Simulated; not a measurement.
# ZnInGaO4: response to strain

The parent structure is an ordered model of ZnInGaO₄ (space group R3m, No. 160), with Ga and Zn in separate layers; in the real crystal they share one site at random.

```yaml
crystal:
  lattice:
    - [1.65535, 0.95571, 8.58736]
    - [-1.65535, 0.95571, 8.58736]
    - [0.00000, -1.91143, 8.58736]
  atoms:
    - { symbol: In, position: [0.99693, 0.99693, 0.99693] }
    - { symbol: Ga, position: [0.21290, 0.21290, 0.21290] }
    - { symbol: Zn, position: [0.78126, 0.78126, 0.78126] }
    - { symbol: O, position: [0.13651, 0.13651, 0.13651] }
    - { symbol: O, position: [0.87897, 0.87897, 0.87897] }
    - { symbol: O, position: [0.28863, 0.28863, 0.28863] }
    - { symbol: O, position: [0.70480, 0.70480, 0.70480] }
```

Cartesian axes are those of the cell as printed.

Strains are applied to the cell and any free atomic positions relax; under biaxial strain the out-of-plane vector relaxes too.

The values are results of r2SCAN, no spin-orbit coupling, not measurements.

Notes on the quantities. pressure: mean of the normal stresses, compression positive.

| variant | pressure | shortest interatomic distance |
|---|---|---|
| base | 0.00 GPa | 1.911 Å |
| biaxial strain −3.73 %, plane normal [001], relaxed out of plane | 8.80 GPa | 1.840 Å |
| biaxial strain −1.21 %, plane normal [001], relaxed out of plane | 2.49 GPa | [?] |
| biaxial strain −0.54 %, plane normal [001], relaxed out of plane | [?] | 1.901 Å |
| biaxial strain +4.09 %, plane normal [001], relaxed out of plane | -6.25 GPa | 1.904 Å |
| isotropic strain −4.82 % | [?] | 1.819 Å |
| isotropic strain +2.22 % | -10.26 GPa | 1.954 Å |
| uniaxial strain ε_yy = +1.02 % | -1.81 GPa | 1.920 Å |
| tensor shear ε_xz = +1.54 % | -0.03 GPa | 1.911 Å |

Question: Some entries are withheld; estimate them.

Answer: 
- biaxial strain −1.21 %, plane normal [001], relaxed out of plane, shortest interatomic distance: 1.888 Å
- biaxial strain −0.54 %, plane normal [001], relaxed out of plane, pressure: 1.07 GPa
- isotropic strain −4.82 %, pressure: 37.21 GPa

No phonon test of stability was made.
